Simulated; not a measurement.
**Response to strain in HfSi2**

Start from HfSi₂ (space group Cmcm, No. 63).

```
CELL_PARAMETERS angstrom
      1.84139    -7.29901     0.00000
      1.84139     7.29901     0.00000
      0.00000     0.00000     3.65821
ATOMIC_POSITIONS crystal
  Si 0.94568 0.05432 0.75000
  Si 0.05432 0.94568 0.25000
  Si 0.24976 0.75024 0.75000
  Si 0.75024 0.24976 0.25000
  Hf 0.60551 0.39449 0.75000
  Hf 0.39449 0.60551 0.25000
```

Cartesian axes are those of the cell as printed.

Strains are applied to the cell and any free atomic positions relax; under biaxial strain the out-of-plane vector relaxes too.

All numbers come from PBE/PAW, scalar-relativistic without spin-orbit coupling.

Notes on the quantities. energy relative to the base: free energy F; pressure: mean of the normal stresses, compression positive.

| variant | energy relative to the base | pressure | volume per atom | space group |
|---|---|---|---|---|
| base | 0 meV/atom | 0.0 GPa | 16.39 Å³ | Cmcm (No. 63) |
| biaxial strain −3.92 %, plane normal [001], relaxed out of plane | +40 meV/atom | 6.9 GPa | 15.53 Å³ | Cmcm (No. 63) |
| biaxial strain −3.18 %, plane normal [001], relaxed out of plane | +26 meV/atom | 5.5 GPa | 15.69 Å³ | Cmcm (No. 63) |
| biaxial strain +2.12 %, plane normal [001], relaxed out of plane | +10 meV/atom | -3.1 GPa | 16.87 Å³ | Cmcm (No. 63) |
| biaxial strain +4.68 %, plane normal [001], relaxed out of plane | +47 meV/atom | -6.1 GPa | 17.46 Å³ | Cmcm (No. 63) |
| isotropic strain −2.96 % | +58 meV/atom | 14.3 GPa | 14.98 Å³ | Cmcm (No. 63) |
| isotropic strain +4.33 % | +99 meV/atom | -12.8 GPa | 18.61 Å³ | Cmcm (No. 63) |
| uniaxial strain ε_xx = +0.65 % | +0.5 meV/atom | -0.9 GPa | 16.50 Å³ | Cmcm (No. 63) |
| uniaxial strain ε_zz = +1.77 % | +4.2 meV/atom | -2.4 GPa | 16.68 Å³ | Cmcm (No. 63) |
| tensor shear ε_xz = +2.42 % | +15 meV/atom | 0.6 GPa | 16.38 Å³ | C2/c (No. 15) |

Without a gap, meshes like the base's 13×13×13 leave anisotropic stresses uncertain by several tenths of a GPa, and small strain energies with them. No phonon test of stability was made. The final runs are not spin-polarised.
